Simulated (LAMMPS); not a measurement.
LAMMPS 22 Jul 2025, classical MD, BKS: SiO2, 5184 atoms.

- task: MD, nve
- potential: BKS
- copies of the repeat unit: 6×6×6
- shape (slab and sphere leave vacuum in the box): bulk
- steps: 200
- timestep: 1 fs
- neighbor skin: 2 Å
- neigh_modify: every 1 delay 0 check yes
- thermo: 50
- kspace_style: pppm
- pair cutoff: 8 Å
- newton: on (default)
- atom_modify sort (bins of 2 Å where set): 1000 (default)
- comm_style: brick (default)
- box: 43.8 × 43.8 × 43.8 Å
- start: generated ideal β-cristobalite lattice, warmed in an untimed run

All runs start from one configuration, warmed at this fixed volume for 1000 steps under a thermostat at 100 K. The reference run has a mean temperature of 102 K and a mean pressure of -0.2 GPa.

Yardstick: the run with kspace_accuracy = 1e-08, kspace_modify order 7, which is not proven converged either. Each setting ran once; only counts and results are compared.

Settings tried, all else as in the reference:
- kspace_accuracy = 0.1, kspace_modify order 5 diff ik (default)
- kspace_accuracy = 1e-06, kspace_modify order 5 diff ik (default)
- kspace_accuracy = 0.001, kspace_modify order 5 diff ik (default)
- kspace_accuracy = 1e-05, kspace_modify order 5 diff ik (default)
- kspace_accuracy = 0.01, kspace_modify order 5 diff ik (default)
- kspace_accuracy = 0.0001, kspace_modify order 5 diff ik (default)

Problem. Which settings reproduce the reference to 1.0 meV/atom in energy, 10 meV/Å in forces on 48 atoms (largest component)?

Solution. Within it: kspace_accuracy = 1e-06, kspace_modify order 5 diff ik (default); kspace_accuracy = 1e-05, kspace_modify order 5 diff ik (default); kspace_accuracy = 0.0001, kspace_modify order 5 diff ik (default). Outside: kspace_accuracy = 0.001, kspace_modify order 5 diff ik (default); kspace_accuracy = 0.01, kspace_modify order 5 diff ik (default); kspace_accuracy = 0.1, kspace_modify order 5 diff ik (default).

```tsv
setting	k-space grid	energy against the reference	difference in forces on 48 atoms (largest component)
the reference	135×135×135	—	—
kspace_accuracy = 1e-06, kspace_modify order 5 diff ik (default)	120×120×120	+0.0017 meV/atom	0.024 meV/Å
kspace_accuracy = 1e-05, kspace_modify order 5 diff ik (default)	72×72×72	+0.019 meV/atom	0.23 meV/Å
kspace_accuracy = 0.0001, kspace_modify order 5 diff ik (default)	45×45×45	+0.19 meV/atom	1.8 meV/Å
kspace_accuracy = 0.001, kspace_modify order 5 diff ik (default)	27×27×27	+2.5 meV/atom	14 meV/Å
kspace_accuracy = 0.01, kspace_modify order 5 diff ik (default)	15×15×15	+39 meV/atom	88 meV/Å
kspace_accuracy = 0.1, kspace_modify order 5 diff ik (default)	8×8×8	+430 meV/atom	640 meV/Å
```

Total energies are compared; such shifts often cancel in part in energy differences. Energies and forces are those of the first step; by LAMMPS's own estimate the reference reaches a relative force accuracy of 4e-07. The tolerance is a choice made for this comparison.
